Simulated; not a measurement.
KNbO₃ under load, as the non-polar cubic perovskite strained along [111] (space group R-3m; the atoms stay on centrosymmetric sites, unlike in the ferroelectric phases stable at room temperature and below), the program with PBEsol with spin-orbit coupling, rigid bands. Condition of this run: uniaxial stress along [111] of -1 GPa (compression positive) (the target of the relaxation). Band gap 1.48 eV, N_c = 2.34e19 cm⁻³ and N_v = 3.95e20 cm⁻³ at 300 K, conductivity masses of 0.461 mₑ (electrons) and 2.01 mₑ (holes). Take k_BT = 0.02585 eV.

Find the intrinsic carrier density and the intrinsic Fermi level.

n_i = √(N_c N_v) exp(−E_g/2k_BT) = 9.61e19 × exp(−28.62) = 3.6e7 cm⁻³. The level lies (k_BT/2) ln(N_v/N_c) = 37 meV from mid-gap (positive towards the conduction band). Each 0.1 eV added to the gap lowers n_i by a factor of 6.9.

What thermal injection velocity √(2k_BT/πm) limits a ballistic channel?

7.92e6 cm/s for electrons and 3.79e6 cm/s for holes, a ratio of √(m_h/m_e) = 2.09, for dilute carriers.

A film of it is 2 nm thick. Estimate the confinement energies in an infinite well.

ħ²π²/(2m t²) = 0.376 eV·nm²/(m/mₑ × t²) gives 204 meV for electrons and 46.8 meV for holes, so the gap would widen to about 1.73 eV. Finite barriers and nonparabolic bands lower this, and with several valleys or bands the heaviest mass along the normal sets the lowest level, not this average.

Rigid bands with the computed PBEsol gap, which such a functional puts too low, so the true intrinsic density is far smaller; masses take one relaxation time for all states.
